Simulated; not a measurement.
Start of a relaxation of (PbTiO3)4/(SrHfO3)4 cubic perovskite (001) superlattice on SrHfO3 (PbTiO3 and SrHfO3 held in this type, which need not be the stable form; untilted, as the cell's symmetry holds it, where a distortion can lie lower):

```yaml
crystal:
  lattice:
    - [4.15038, 0.00000, 0.00000]
    - [0.00000, 4.15038, 0.00000]
    - [0.00000, 0.00000, 32.04412]
  atoms:
    - { symbol: Pb, position: [0.00000, 0.00000, 0.00000] }
    - { symbol: O, position: [0.50000, 0.50000, 0.00000] }
    - { symbol: Ti, position: [0.50000, 0.50000, 0.06024] }
    - { symbol: O, position: [0.50000, 0.00000, 0.06024] }
    - { symbol: O, position: [0.00000, 0.50000, 0.06024] }
    - { symbol: Pb, position: [0.00000, 0.00000, 0.12048] }
    - { symbol: O, position: [0.50000, 0.50000, 0.12048] }
    - { symbol: Ti, position: [0.50000, 0.50000, 0.18072] }
    - { symbol: O, position: [0.50000, 0.00000, 0.18072] }
    - { symbol: O, position: [0.00000, 0.50000, 0.18072] }
    - { symbol: Pb, position: [0.00000, 0.00000, 0.24096] }
    - { symbol: O, position: [0.50000, 0.50000, 0.24096] }
    - { symbol: Ti, position: [0.50000, 0.50000, 0.30120] }
    - { symbol: O, position: [0.50000, 0.00000, 0.30120] }
    - { symbol: O, position: [0.00000, 0.50000, 0.30120] }
    - { symbol: Pb, position: [0.00000, 0.00000, 0.36144] }
    - { symbol: O, position: [0.50000, 0.50000, 0.36144] }
    - { symbol: Ti, position: [0.50000, 0.50000, 0.42168] }
    - { symbol: O, position: [0.50000, 0.00000, 0.42168] }
    - { symbol: O, position: [0.00000, 0.50000, 0.42168] }
    - { symbol: Sr, position: [0.00000, 0.00000, 0.48418] }
    - { symbol: O, position: [0.50000, 0.50000, 0.48418] }
    - { symbol: Hf, position: [0.50000, 0.50000, 0.54894] }
    - { symbol: O, position: [0.50000, 0.00000, 0.54894] }
    - { symbol: O, position: [0.00000, 0.50000, 0.54894] }
    - { symbol: Sr, position: [0.00000, 0.00000, 0.61370] }
    - { symbol: O, position: [0.50000, 0.50000, 0.61370] }
    - { symbol: Hf, position: [0.50000, 0.50000, 0.67846] }
    - { symbol: O, position: [0.50000, 0.00000, 0.67846] }
    - { symbol: O, position: [0.00000, 0.50000, 0.67846] }
    - { symbol: Sr, position: [0.00000, 0.00000, 0.74322] }
    - { symbol: O, position: [0.50000, 0.50000, 0.74322] }
    - { symbol: Hf, position: [0.50000, 0.50000, 0.80798] }
    - { symbol: O, position: [0.50000, 0.00000, 0.80798] }
    - { symbol: O, position: [0.00000, 0.50000, 0.80798] }
    - { symbol: Sr, position: [0.00000, 0.00000, 0.87274] }
    - { symbol: O, position: [0.50000, 0.50000, 0.87274] }
    - { symbol: Hf, position: [0.50000, 0.50000, 0.93750] }
    - { symbol: O, position: [0.50000, 0.00000, 0.93750] }
    - { symbol: O, position: [0.00000, 0.50000, 0.93750] }
```

Calculation: PBE (plane waves to 420 eV, PAW). No spin–orbit coupling; the runs are not spin-polarised. Its k-point mesh 6×6×1, Fermi–Dirac width 0.01 eV.

Held fixed: cell quantities a, b, angles; free forces relaxed under 0.02 eV/Å.

**Question.** What does it relax into, and how much energy is released?

**Answer.** The energy falls by 0.438 eV, and the end has space group P4mm, which the start had and the run cannot lower.

```yaml
crystal:
  lattice:
    - [4.15038, 0.00000, 0.00000]
    - [0.00000, 4.15038, 0.00000]
    - [0.00000, 0.00000, 32.29189]
  atoms:
    - { symbol: Pb, position: [0.00000, 0.00000, 0.01158] }
    - { symbol: O, position: [0.50000, 0.50000, 0.00187] }
    - { symbol: Ti, position: [0.50000, 0.50000, 0.06305] }
    - { symbol: O, position: [0.50000, 0.00000, 0.06015] }
    - { symbol: O, position: [0.00000, 0.50000, 0.06015] }
    - { symbol: Pb, position: [0.00000, 0.00000, 0.12977] }
    - { symbol: O, position: [0.50000, 0.50000, 0.12106] }
    - { symbol: Ti, position: [0.50000, 0.50000, 0.18333] }
    - { symbol: O, position: [0.50000, 0.00000, 0.17995] }
    - { symbol: O, position: [0.00000, 0.50000, 0.17995] }
    - { symbol: Pb, position: [0.00000, 0.00000, 0.24872] }
    - { symbol: O, position: [0.50000, 0.50000, 0.24073] }
    - { symbol: Ti, position: [0.50000, 0.50000, 0.30342] }
    - { symbol: O, position: [0.50000, 0.00000, 0.29980] }
    - { symbol: O, position: [0.00000, 0.50000, 0.29980] }
    - { symbol: Pb, position: [0.00000, 0.00000, 0.36791] }
    - { symbol: O, position: [0.50000, 0.50000, 0.36044] }
    - { symbol: Ti, position: [0.50000, 0.50000, 0.42394] }
    - { symbol: O, position: [0.50000, 0.00000, 0.42089] }
    - { symbol: O, position: [0.00000, 0.50000, 0.42089] }
    - { symbol: Sr, position: [0.00000, 0.00000, 0.48689] }
    - { symbol: O, position: [0.50000, 0.50000, 0.47982] }
    - { symbol: Hf, position: [0.50000, 0.50000, 0.54847] }
    - { symbol: O, position: [0.50000, 0.00000, 0.54135] }
    - { symbol: O, position: [0.00000, 0.50000, 0.54135] }
    - { symbol: Sr, position: [0.00000, 0.00000, 0.61975] }
    - { symbol: O, position: [0.50000, 0.50000, 0.61012] }
    - { symbol: Hf, position: [0.50000, 0.50000, 0.67845] }
    - { symbol: O, position: [0.50000, 0.00000, 0.67196] }
    - { symbol: O, position: [0.00000, 0.50000, 0.67196] }
    - { symbol: Sr, position: [0.00000, 0.00000, 0.75042] }
    - { symbol: O, position: [0.50000, 0.50000, 0.74037] }
    - { symbol: Hf, position: [0.50000, 0.50000, 0.80868] }
    - { symbol: O, position: [0.50000, 0.00000, 0.80228] }
    - { symbol: O, position: [0.00000, 0.50000, 0.80228] }
    - { symbol: Sr, position: [0.00000, 0.00000, 0.88068] }
    - { symbol: O, position: [0.50000, 0.50000, 0.87066] }
    - { symbol: Hf, position: [0.50000, 0.50000, 0.93827] }
    - { symbol: O, position: [0.50000, 0.00000, 0.93120] }
    - { symbol: O, position: [0.00000, 0.50000, 0.93120] }
```
